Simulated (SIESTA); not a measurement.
SIESTA run on GaN (P6_3mc, 12 atoms in the cell): self-consistent single point.

Computed with GGA WC, numerical atomic orbitals DZP, PseudoDojo PBE standard norm-conserving potentials (rewritten from UPF to PSML) in SIESTA.

```
CELL_PARAMETERS angstrom
      3.12465     0.00000     0.00000
     -1.56233     2.70603     0.00000
      0.00000     0.00000    15.33254
ATOMIC_POSITIONS crystal
  Ga 0.00000 0.00000 0.00000
  Ga 0.00000 0.00000 0.50000
  Ga 0.66667 0.33333 0.83325
  Ga 0.33333 0.66667 0.33325
  Ga 0.66667 0.33333 0.16650
  Ga 0.33333 0.66667 0.66650
  N  0.00000 0.00000 0.87460
  N  0.00000 0.00000 0.37460
  N  0.66667 0.33333 0.70785
  N  0.33333 0.66667 0.20785
  N  0.66667 0.33333 0.04150
  N  0.33333 0.66667 0.54150
```

Reference input (self-consistent single point, DFT, GGA PBE, numerical atomic orbitals DZP, PseudoDojo PBE standard norm-conserving potentials (rewritten from UPF to PSML)): XC.functional = GGA; XC.authors = PBE; potentials = PseudoDojo PBE standard; PAO.BasisSize = DZP; PAO.EnergyShift = 0.005 Ry; MeshCutoff = 400 Ry; kgrid.MonkhorstPack = 5 5 1; OccupationFunction = MP; OccupationMPOrder = 0; ElectronicTemperature = 100 meV; MaxSCFIterations = 150; SCF.Mixer.Method = Pulay. This run's input differs from it in these lines:

```diff
@@ -33,3 +33,3 @@
 XC.functional                GGA
-XC.authors                   PBE
+XC.authors                   WC
 PAO.BasisSize                DZP
```

Output, abridged:

```
        iscf     Eharris(eV)        E_KS(eV)     FreeEng(eV)     dDmax    Ef(eV) dHmax(eV)
   scf:    1   -14073.888884   -14142.181376   -14142.181376  0.930499 -7.493303  8.585077
   scf:    2   -14166.336152   -14155.928237   -14155.928237  0.202809 -5.566455  3.795994
   scf:    3   -14160.699769   -14159.452468   -14159.452468  0.141455 -5.097220  0.701833
   scf:    4   -14159.517435   -14159.489609   -14159.489609  0.063229 -5.185981  0.081512
   scf:    5   -14159.490801   -14159.490672   -14159.490672  0.004995 -5.179415  0.014063
   scf:    6   -14159.490805   -14159.490741   -14159.490741  0.001570 -5.177708  0.009712
   scf:    7   -14159.490856   -14159.490810   -14159.490810  0.003350 -5.173336  0.001553
   scf:    8   -14159.490812   -14159.490811   -14159.490811  0.000529 -5.172693  0.000244
   scf:    9   -14159.490811   -14159.490811   -14159.490811  0.000044 -5.172687  0.000049
SCF Convergence by DM+H criterion
max |DM_out - DM_in|         :     0.0000437459
max |H_out - H_in|      (eV) :     0.0000493926
SCF cycle converged after 9 iterations

Using DM_out to compute the final energy and forces

siesta: E_KS(eV) =           -14159.4908

siesta: E_KS - E_eggbox =    -14159.4908

siesta: Atomic forces (eV/Ang):
     1   -0.000359    0.000208   -0.130999
     2    0.000359   -0.000208   -0.130999
     3    0.000344   -0.000198   -0.086690
     4   -0.000344    0.000198   -0.086690
     5   -0.000418    0.000241    0.026519
     6    0.000418   -0.000241    0.026519
     7   -0.000329    0.000190    0.090118
     8    0.000329   -0.000190    0.090118
     9   -0.000417    0.000241    0.099385
    10    0.000417   -0.000241    0.099385
    11    0.000340   -0.000196    0.007173
   [... lines left out ...]
siesta: FreeEng =    -14159.490811
siesta: Cell volume =        129.642677 Ang**3
siesta:         151.38631725        147.69795652  kBar
   [... lines left out ...]
     1     0.874928   12.125072  Ga
     2     0.874928   12.125072  Ga
     3     0.862276   12.137724  Ga
     4     0.862276   12.137724  Ga
     5     0.840592   12.159408  Ga
     6     0.840592   12.159408  Ga
     7    -0.863464    5.863464  N
     8    -0.863464    5.863464  N
     9    -0.846284    5.846284  N
    10    -0.846284    5.846284  N
    11    -0.868049    5.868049  N
    12    -0.868049    5.868049  N
 Total     0.000000
```

The run converged in 9 iterations. Against the reference run the pressure goes from 20.89 to 15.14 GPa, the largest force goes from 0.141 to 0.131 eV/Å and the gap on the mesh goes from 2.228 to 2.121 eV. The full log also holds: “xc_check: WARNING: Pseudopotential generated with GGA PBE functional”.

The starting cell was generated: these elements placed on a structure prototype, without a prior relaxation; it need not be a known phase or ordering of this composition. Its lattice was rescaled by a random factor within 2.5 % of one. Values carry the incompleteness of an atom-centred basis. With a pressure of about 15 GPa the cell is away from its equilibrium volume at this level.

Cost on one core of a shared machine: roughly 2 min.
